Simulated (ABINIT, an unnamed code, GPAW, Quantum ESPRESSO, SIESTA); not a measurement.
# One structure in several programs: Mo (Im-3m, 1 atom in the cell)

Self-consistent single point.

```yaml
crystal:
  lattice:
    - [-1.56797, 1.56797, 1.56797]
    - [1.56797, -1.56797, 1.56797]
    - [1.56797, 1.56797, -1.56797]
  atoms:
    - { symbol: Mo, position: [0.00000, 0.00000, 0.00000] }
```

Shared settings, as the unnamed code writes them: kpoints.mp_grid.grid = 15 15 15; scf.occupations.method = gaussian; scf.occupations.width = 0.05 eV. Potentials and cutoffs stand in the table.

```tsv
code	model	pressure (GPa)	cutoff
unnamed code	LDA (PW92), default PAW files made with PBE	-6.22	default
ABINIT	LDA (PW92), PAW (JTH v2.0 LDA PAW)	-5.87	20 Ha
Quantum ESPRESSO	LDA (PZ), GBRV 1.5 ultrasoft (LDA) pseudopotentials	-6.45	40 Ry
GPAW	LDA (Perdew-Wang 92), GPAW PAW datasets LDA (gpaw-data 1.0.1)	-7.25	550 eV
SIESTA	LDA PW92, numerical atomic orbitals DZP, PseudoDojo LDA standard norm-conserving potentials (rewritten from UPF to PSML)	-7.00	grid 400 Ry
```

On the unnamed code's run: spin polarisation is off.

The spread over the programs that give each value: pressure within 1.38 GPa.

SIESTA uses small atom-centred bases, whose incompleteness enters pressures, forces and empty levels differently from a plane-wave cutoff. The unnamed code's pressure is given at a fixed set of plane waves, as the other plane-wave codes print theirs. The same LDA comes in different parametrisations, which differ slightly.

The starting cell comes from a database of computed structures (which also holds hypothetical and non-ambient phases and stackings), without a prior relaxation at this level. Its lattice was rescaled by a random factor within 2.5 % of one.

Left out of this page: Elk and FLEUR (not drawn, or without a comparable value).

Keys are those of the unnamed code.
